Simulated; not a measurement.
The structure below was relaxed with r2SCAN (plane waves to 500 eV, PAW, no spin-orbit coupling).

```
CELL_PARAMETERS angstrom
     -2.63876     2.63876     4.23397
      2.63876    -2.63876     4.23397
      2.63876     2.63876    -4.23397
ATOMIC_POSITIONS crystal
  Os 0.50000 0.50000 0.00000
  Os 0.25000 0.75000 0.50000
  Cd 0.18178 0.18178 0.00000
  Cd 0.93178 0.43178 0.50000
  Cd 0.56822 0.06822 0.50000
  Cd 0.81822 0.81822 0.00000
```

Task: Find the space group and the Wyckoff positions.

Result: Space group I4₁/amd, origin choice 1 (No. 141); a = 5.278 Å, b = 5.278 Å, c = 8.468 Å, α = 90.00°, β = 90.00°, γ = 90.00°

```
atom  site  symmetry       x       y       z
----  ----  --------  ------  ------  ------
Os      4b      -4m2  0.0000  0.0000  0.5000
Cd      8e      2mm.  0.0000  0.0000  0.1818
```

Task: Describe the coordination.

Result: The crystal has 12 atoms in its conventional cell. Cell: a = b = 5.2775 Å, c = 8.4679 Å, α = β = γ = 90.00°. Os is coordinated by 6 Cd at 2.695–2.701 Å. Cd has 3 Os at 2.695–2.701 Å and 2 Cd at 2.809 Å and 1 Cd at 3.079 Å and 4 Cd at 3.383 Å. (Neighbours: up to the widest gap in distance over summed covalent radii, below 1.35, at either atom.)

Whether these cells are dynamically stable was not tested. All final runs are without spin polarisation. The cell was made from OsTe2 by this change: Te → Cd; the result is a hypothetical phase, not in the database extracts checked. Cd2Os changed shape or symmetry markedly on relaxing and may have left the parent's structure type. Cd2Os has a high density of states at the Fermi level and may be magnetic at this level.

The program is an electronic-structure code.
